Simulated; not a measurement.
We look at the energy of configuration A over configuration B. The value is E(A) − E(B).

Cell A: a supercell of 72 sites of AlN (wurtzite, P6₃mc) with Zn off the lattice sites (3 N at 2.02–2.26 Å and 3 Al at 2.32 Å); spin state with PBE: run without spin, k-point mesh 3×3×2.
```
CELL_PARAMETERS angstrom
      9.39063     0.00000     0.00000
     -4.69532     8.13253     0.00000
      0.00000     0.00000    10.03608
ATOMIC_POSITIONS crystal
  Al 0.22052 0.10969 0.25047
  Al 0.10949 0.22174 0.50212
  N  0.22044 0.11088 0.44098
  N  0.11076 0.22089 0.18604
  Al 0.22445 0.11320 0.74903
  Al 0.10970 0.22041 0.99603
  N  0.22306 0.11151 0.93945
  N  0.11101 0.22209 0.69241
  Al 0.20751 0.43709 0.25278
  Al 0.10949 0.55442 0.50212
  N  0.20710 0.43688 0.43605
  N  0.11076 0.55654 0.18604
  Al 0.22371 0.44519 0.74554
  Al 0.10970 0.55596 0.99603
  N  0.22122 0.44394 0.94009
  N  0.11101 0.55559 0.69241
  Al 0.22052 0.77750 0.25047
  Al 0.11229 0.88948 0.50198
  N  0.22044 0.77623 0.44098
  N  0.11309 0.88988 0.18825
  Al 0.22445 0.77792 0.74903
  Al 0.11288 0.88977 0.99814
  N  0.22306 0.77822 0.93945
  N  0.11309 0.88988 0.69208
  Al 0.55575 0.11121 0.25206
  Al 0.44349 0.21982 0.49510
  N  0.55762 0.11215 0.44127
  N  0.44090 0.21528 0.19550
  Al 0.55633 0.11150 0.74863
  Al 0.44259 0.21985 0.00443
  N  0.55342 0.11004 0.93962
  N  0.44686 0.22518 0.68773
  Al 0.55686 0.44004 0.24313
  Al 0.43526 0.55096 0.46765
  N  0.55855 0.44215 0.43798
  N  0.43466 0.55066 0.21882
  Al 0.55987 0.45766 0.69981
  Al 0.42097 0.54382 0.03421
  N  0.55238 0.44718 0.99145
  N  0.42250 0.54458 0.65314
  Al 0.55686 0.78349 0.24313
  Al 0.44349 0.89034 0.49510
  N  0.55855 0.78307 0.43798
  N  0.44090 0.89228 0.19550
  Al 0.55987 0.76888 0.69981
  Al 0.44259 0.88940 0.00443
  N  0.55238 0.77186 0.99145
  N  0.44686 0.88836 0.68773
  Al 0.89191 0.11626 0.25011
  Al 0.77902 0.22284 0.50042
  N  0.89167 0.11705 0.43701
  N  0.77685 0.22176 0.18774
  Al 0.88861 0.11064 0.74700
  Al 0.77556 0.22111 0.99745
  N  0.88658 0.10944 0.93888
  N  0.77827 0.22247 0.69079
  Al 0.89191 0.44232 0.25011
  Al 0.78518 0.55685 0.48602
  N  0.89167 0.44129 0.43701
  N  0.78565 0.55846 0.20032
  Al 0.88861 0.44464 0.74700
  Al 0.78351 0.55232 0.01363
  N  0.88658 0.44381 0.93888
  N  0.78991 0.55575 0.67254
  Al 0.89572 0.78119 0.25105
  Al 0.78518 0.89500 0.48602
  N  0.89461 0.78064 0.43761
  N  0.78565 0.89386 0.20032
  Al 0.88401 0.77534 0.74197
  Al 0.78351 0.89786 0.01363
  N  0.88710 0.77689 0.94395
  N  0.78991 0.90083 0.67254
  Zn 0.62390 0.64529 0.87231
```

Cell B: a supercell of 72 sites of AlN (wurtzite, P6₃mc) with Zn off the lattice sites (3 N at 2.02 Å and 6 Al at 2.29–2.39 Å); spin state with PBE: run without spin, k-point mesh 3×3×2.
```xyz
73
Lattice="9.3906 0.0000 0.0000 -4.6953 8.1325 0.0000 0.0000 0.0000 10.0361" Properties=species:S:1:pos:R:3 pbc="T T T"
Al     1.5651     0.8696     2.4931
Al    -0.0397     1.7843     4.8770
N      1.5651     0.8849     4.3931
N     -0.0307     1.7895     2.0166
Al     1.5651     0.9789     7.2845
Al    -0.1087     1.7445    10.1973
N      1.5651     0.8896     9.6641
N     -0.1106     1.7434     6.7315
Al    -0.0295     3.6315     2.4931
Al    -1.5710     4.5215     5.0039
N     -0.0162     3.6238     4.3931
N     -1.5915     4.5333     1.9309
Al     0.0652     3.5768     7.2845
Al    -1.5868     4.5306    10.0547
N     -0.0122     3.6215     9.6641
N     -1.5565     4.5131     6.9224
Al    -1.5647     6.3255     2.5193
Al    -3.1302     7.2221     5.0039
N     -1.5573     6.3298     4.4270
N     -3.1302     7.1984     1.9309
Al    -1.5631     6.3264     7.5157
Al    -3.1302     7.2039    10.0547
N     -1.5705     6.3222     9.4300
N     -3.1302     7.2389     6.9224
Al     4.7393     0.8782     2.5123
Al     3.1700     1.7843     4.8770
N      4.7429     0.8762     4.3791
N      3.1609     1.7895     2.0166
Al     4.7023     0.8996     7.4899
Al     3.2389     1.7445    10.1973
N      4.7055     0.8978     9.4213
N      3.2408     1.7434     6.7315
Al     3.1597     3.6315     2.4931
Al     1.5651     4.5640     4.8770
N      3.1464     3.6238     4.3931
N      1.5651     4.5535     2.0166
Al     3.0650     3.5768     7.2845
Al     1.5651     4.6436    10.1973
N      3.1424     3.6215     9.6641
N      1.5651     4.6458     6.7315
Al     1.5651     6.3761     2.5123
Al     0.0065     7.2327     5.0235
N      1.5651     6.3802     4.3791
N     -0.0070     7.2249     1.8781
Al     1.5651     6.3334     7.4899
Al    -0.0076     7.2245    10.0071
N      1.5651     6.3370     9.4213
N     -0.0001     7.2289     6.9343
Al     7.7815     0.8782     2.5123
Al     6.2604     1.7997     5.0235
N      7.7780     0.8762     4.3791
N      6.2604     1.8153     1.8781
Al     7.8185     0.8996     7.4899
Al     6.2604     1.8160    10.0071
N      7.8154     0.8978     9.4213
N      6.2604     1.8073     6.9343
Al     6.2604     3.6140     2.5193
Al     4.7012     4.5215     5.0039
N      6.2604     3.6055     4.4270
N      4.7217     4.5333     1.9309
Al     6.2604     3.6122     7.5157
Al     4.7170     4.5306    10.0547
N      6.2604     3.6207     9.4300
N      4.6867     4.5131     6.9224
Al     4.6949     6.3255     2.5193
Al     3.1237     7.2327     5.0235
N      4.6875     6.3298     4.4270
N      3.1372     7.2249     1.8781
Al     4.6934     6.3264     7.5157
Al     3.1378     7.2245    10.0071
N      4.7007     6.3222     9.4300
N      3.1303     7.2289     6.9343
Zn     1.5651     2.7108     8.7898
```

All numbers come from an electronic-structure code, plane waves with PAW, the program's default PAW set, cutoff 420 eV. The structures are at rest with PBE, within the held lattices; other levels are single points on them. HSE06 runs on coarser k-point meshes, mended by the PBE difference between the two meshes. Neutral cells; Fermi-Dirac smearing of at most 0.05 eV in the solids, energies taken to zero width. The lattices are those relaxed with PBE, so at other levels the solids can be strained, which adds to the spread. Larger cells are relaxed from a start prepared with the learned potential CHGNet, on a coarser mesh till forces fall under 0.03 eV/Å, which some starts already meet. A dispersion term (D3(BJ), or D4 for r2SCAN) was computed beside these levels and is taken off wherever the name lacks it. Nuclei at rest; no vibrational terms. No structure search was made; lower ones may exist. No correction for cell size. Cell A has symmetry Cm within 0.02 Å and got no random move, so less symmetric positions, which may lie lower, weren't tried. Cell B has symmetry P3m1 within 0.02 Å and got no random move, so less symmetric positions, which may lie lower, weren't tried.

What is the computed value (HSE06)?

-0.15 eV for A less B, so A lies lower.

What do the other levels give, and how wide is the spread?


```json
[
 {"Functional": "PBE", "value (eV)": "-0.14", "less HSE06": "0.01"}
]
```

The levels shown span only 0.01 eV, too little to tell them apart.
